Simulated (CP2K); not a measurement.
A short convergence ladder for CdSe (F-43m, 2 atoms in the cell)

```
CdSe
1.0
    4.29939     0.00000     0.00000
    2.14969     3.72338     0.00000
    2.14969     1.24113     3.51043
Cd Se
1 1
Direct
  0.00000   0.00000   0.00000
  0.25000   0.25000   0.25000
```

Base method: LDA (Pade form), GPW, DZVP-MOLOPT-SR-GTH basis, GTH-PADE potentials (GTH_POTENTIALS) (CP2K 2026.2).

Base settings: CUTOFF = 500 Ry; REL_CUTOFF = 40 Ry; SMEAR/METHOD = FERMI_DIRAC; ELECTRONIC_TEMPERATURE = 116.05 K; KPOINTS/SCHEME = MONKHORST-PACK 3 3 3; XC_FUNCTIONAL = PADE; Cd/BASIS_SET = DZVP-MOLOPT-SR-GTH; Cd/POTENTIAL = GTH-PADE-q12; Se/BASIS_SET = DZVP-MOLOPT-SR-GTH; Se/POTENTIAL = GTH-PADE-q6.

Core times come from one kind of shared machine, to one figure; runs under 30 s give none.

**The size of the supercell around a displaced atom**

On CdSe (F-43m, 4 atoms in the cell), and larger cells.

In this ladder: GAMMA_CENTERED = T.

Steps: 2 x 1 x 1 supercell, one Se atom moved by 0.02 angstrom along a cubic axis (the direction a1 + a2 - a3 of the two-atom cell above, not its Cartesian z); 2 x 2 x 1 supercell, one Se atom moved in the same way; then 2 x 2 x 2 and 3 x 2 x 2. The k-meshes are 2 x 3 x 3, 2 x 2 x 3, 2 x 2 x 2 and 1 x 2 x 2. Whole numbers of points can't keep the k-point density constant, so the steps mix the effect of the mesh with that of the supercell size.

Only quantities that move along the ladder and can be compared are tabulated.

| atoms | largest change of a force by the displacement (eV/Å) | core time / last (rough) |
|---|---|---|
| 4 | 0.1200 | – |
| 8 | 0.1381 | 0.3 |
| 16 | 0.1403 | 0.6 |
| 24 | 0.1434 | 1 |

Smallest size that holds the largest change of a force by the displacement within 0.002 eV/Å: not settled: the last two steps still differ by 0.0031 eV/Å, over half the tolerance, so the ladder does not show it.

On the base run: the starting cell has typed, rounded lattice constants, without a prior relaxation at this level. Its lattice was rescaled by up to half a per cent. Values carry the incompleteness of an atom-centred basis.

Left out of this page: 1 run of the series stopped by limits of time or memory.
